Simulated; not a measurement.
A structure of (Al,Ga)N alloy cell AlGaN2 (zinc blende start) off equilibrium:

```xyz
32
Lattice="-4.4743 4.4743 4.4740 4.4743 -4.4743 4.4740 4.4744 4.4743 -4.4740" Properties=species:S:1:pos:R:3 pbc="T T T"
Ga     4.4804     2.2307    -2.2301
Al     4.4787    -0.0057    -0.0050
Ga     4.4804    -2.2307     2.2303
Ga     2.2366     4.4857    -2.2258
Ga     0.0057     0.0069     0.0062
Al     2.2372     2.2378     0.0002
Ga     2.2370     0.0008     2.2386
Ga     4.4678     2.2311     2.2304
Al     2.2367    -2.2268     4.4840
Al    -0.0041     4.4688     0.0047
Al    -0.0047     2.2418     2.2420
Ga     2.2257     4.4626     2.2346
Al    -0.0043     0.0053     4.4690
Al     2.2256     2.2358     4.4636
Ga    -2.2254     4.4741     2.2258
Al    -2.2256     2.2271     4.4746
N      1.1189    -1.1159     3.4078
N      5.5934     1.1138     1.0653
N      1.1190     3.3582    -1.0680
N     -1.0873     1.1456     3.3765
N      1.1190     1.1773     1.1279
N      3.3576     3.3608     1.0664
N      3.3578     1.1159     3.4089
N     -3.3262     3.3283     3.3782
N     -1.0875     3.3268     1.0963
N      1.1194     5.5926     1.0651
N      1.0889     3.3286     3.3776
N      3.3233    -3.3288     3.3756
N      1.1189     1.1135     5.5433
N      3.3236     3.3268    -3.3786
N      3.3524     1.1166    -1.0650
N      3.3533    -1.1138     1.0682
```

These are PBE (plane waves to 420 eV, PAW) values and carry that method's errors. Scalar-relativistic, without spin–orbit coupling. Its k-point mesh 3×3×3, Fermi–Dirac width 0.01 eV.

Task: What forces act on the atoms (eV/Å, in the order given), and what is the pressure?

Result: 
```csv
atom,Fx,Fy,Fz
Ga1,-0.072,0.015,-0.019
Al2,-0.056,-0.007,-0.020
Ga3,-0.070,-0.014,0.017
Ga4,0.019,-0.057,-0.065
Ga5,-0.069,-0.015,-0.007
Al6,-0.006,0.070,0.068
Ga7,0.000,0.062,0.053
Ga8,0.073,0.003,0.012
Al9,0.009,-0.044,-0.022
Al10,0.047,-0.016,0.025
Al11,0.044,0.028,0.025
Ga12,-0.008,0.059,-0.036
Al13,0.047,0.021,-0.021
Al14,-0.018,-0.063,0.028
Ga15,0.002,-0.071,0.068
Al16,0.022,0.041,-0.069
N17,-0.012,0.007,0.074
N18,-0.004,0.008,-0.085
N19,-0.007,-0.003,0.091
N20,0.057,0.051,0.053
N21,0.013,0.086,0.014
N22,-0.009,-0.018,-0.087
N23,-0.009,0.008,0.079
N24,0.033,-0.026,0.001
N25,0.064,-0.056,-0.061
N26,-0.019,-0.014,-0.080
N27,-0.062,-0.055,0.046
N28,-0.020,0.036,-0.005
N29,-0.004,0.005,-0.088
N30,-0.016,-0.025,0.016
N31,0.026,-0.026,0.082
N32,0.003,0.009,-0.088
```

Pressure: 0.07 GPa.
